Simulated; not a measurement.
We consider PbI₂ (P3m1, No. 156), described by HSE06 (plane waves, PAW).

Run with plane-wave cutoff 460 eV, 6×6×1 k mesh (along the axes of the cell as run), Fermi–Dirac smearing 0.01 eV, scalar-relativistic PAW data made under PBE.

Cell (relaxed with PBEsol):

```cif
data_I6Pb3
_chemical_formula_sum 'Pb3 I6'
_space_group_name_H-M_alt 'P 1'
_space_group_IT_number 1
_cell_length_a 4.54065
_cell_length_b 4.54065
_cell_length_c 21.27328
_cell_angle_alpha 90.000
_cell_angle_beta 90.000
_cell_angle_gamma 120.000
loop_
_space_group_symop_operation_xyz
  'x, y, z'
loop_
_atom_site_label
_atom_site_type_symbol
_atom_site_fract_x
_atom_site_fract_y
_atom_site_fract_z
_atom_site_occupancy
Pb1 Pb 0.00000 0.00000 0.66666 1
Pb2 Pb 0.33333 0.66667 0.33300 1
Pb3 Pb 0.33333 0.66667 0.00034 1
I1 I 0.66667 0.33333 0.42052 1
I2 I 0.66667 0.33333 0.08790 1
I3 I 0.33333 0.66667 0.57910 1
I4 I 0.00000 0.00000 0.91281 1
I5 I 0.00000 0.00000 0.24543 1
I6 I 0.66667 0.33333 0.75421 1
```

### Question
Give the computed band gap and direct gap at Γ.

### Answer

band gap: 2.97 eV
direct gap at Γ: 3.15 eV

Note: the cell comes from a level without a dispersion term, which matters for the spacing of layers, chains or molecules; cell and atoms aren't relaxed at this level (largest force component 0.06 eV/Å, pressure 1.2 GPa).

Spin–orbit coupling is not included; with these elements it can move the gap by several tenths of an eV or more.

Computed values are for the static lattice.

The result took very roughly 24 core-minutes.

The program is an electronic-structure code.
